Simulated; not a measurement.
zinc blende HgS, (110) cell (HgS held in this type, which need not be the stable form), on its own PBE lattice.

```
CELL_PARAMETERS angstrom
      4.23747     0.00000     0.00000
      0.00000     5.98996     0.00000
      0.00000     0.00000     4.23747
ATOMIC_POSITIONS crystal
  Hg 0.00000 0.00000 0.00000
  S  0.50000 0.25000 0.00000
  Hg 0.50000 0.50000 0.50000
  S  0.00000 0.75000 0.50000
```

Methods: PBE (plane waves to 420 eV, PAW); PBE with spin-orbit coupling (plane waves to 420 eV, PAW); HSE06 (plane waves to 420 eV, PAW); HSE06 with spin-orbit coupling (plane waves to 420 eV, PAW). Geometries and values that name no level are of the first. Values not marked SOC have no spin–orbit coupling. Its k-point mesh 7×5×7, Fermi–Dirac width 0.01 eV. HSE06 ran on meshes of its own (5×4×5, 4×3×4); its edges and gaps are taken over the mesh and over extra points off it, mostly where PBE has its edges.

All levels ran on one geometry.

```json
[
 {"level": "PBE", "mesh": "7×5×7", "gap (eV)": "under 0.05", "valence edge over the mean potential (eV)": "–", "conduction edge (eV)": "–"},
 {"level": "HSE06", "mesh": "5×4×5", "gap (eV)": "…", "valence edge over the mean potential (eV)": "…", "conduction edge (eV)": "…"},
 {"level": "PBE+SOC", "mesh": "7×5×7", "gap (eV)": "under 0.05", "valence edge over the mean potential (eV)": "–", "conduction edge (eV)": "–"},
 {"level": "HSE06+SOC", "mesh": "4×3×4", "gap (eV)": "…", "valence edge over the mean potential (eV)": "…", "conduction edge (eV)": "…"}
]
```

Task: Complete the blanks.

Result: 
- HSE06, gap (eV): 0.31
- HSE06, valence edge over the mean potential (eV): 1.42
- HSE06, conduction edge (eV): 1.73
- HSE06+SOC, gap (eV): 0.29
- HSE06+SOC, valence edge over the mean potential (eV): 1.45
- HSE06+SOC, conduction edge (eV): 1.74
